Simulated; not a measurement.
Phonon-limited resistivity of Cu₂As (P4/nmm) against temperature in μΩ·cm, PBEsol, DFPT electron-phonon coupling, linearised Boltzmann equation run with an electronic-structure code, harmonic crystal at a fixed cell. x, y and z are the axes of this cell:
```yaml
crystal:
  lattice:
    - [3.75088, 0.00000, 0.00000]
    - [0.00000, 3.75088, 0.00000]
    - [0.00000, 0.00000, 5.83351]
  atoms:
    - { symbol: Cu, position: [0.50000, 0.50000, 0.00000] }
    - { symbol: Cu, position: [0.00000, 0.00000, 0.00000] }
    - { symbol: Cu, position: [0.50000, 0.00000, 0.29752] }
    - { symbol: Cu, position: [0.00000, 0.50000, 0.70248] }
    - { symbol: As, position: [0.50000, 0.00000, 0.70947] }
    - { symbol: As, position: [0.00000, 0.50000, 0.29053] }
```

| T | ρ (x, y) | ρ (z) |
|---|---|---|
| 50 K | 0.93 | 1.24 |
| 77 K | 2.2 | 2.8 |
| 100 K | 3.3 | 4.2 |
| 150 K | 5.6 | … |
| 200 K | … | 10.1 |
| 250 K | 10.0 | 13.0 |
| 273 K | 11.0 | 14.2 |
| 300 K | 12.2 | 15.7 |
| 350 K | 14.3 | 18.5 |
| 400 K | 16.4 | 21 |
| 500 K | 21 | 27 |
| 600 K | 25 | 32 |
| 800 K | 33 | 44 |

### Question
What belongs in the gaps?

### Answer

- 150 K, ρ (z): 7.2
- 200 K, ρ (x, y): 7.9

A metal at this level (no band gap). Only scattering by harmonic phonons is included (no impurities, grain boundaries, electron-electron scattering or thermal expansion). Spin-orbit coupling is left out. The squared frequency of the phonon mode least converged on the k mesh is uncertain by about 16 %. The run warned that the eigensolver left some states short of its tolerance. Halving the electron mesh (24x24x16) moves the resistivity by up to 9 %. Smearing 0.20 eV; phonons on a 4x4x3 q mesh, which this run doesn't test and which matters most at low temperature.

Formula and space group known from diffraction (Crystallography Open Database), not checked to be the room-temperature form: Cu2As (P4/nmm).
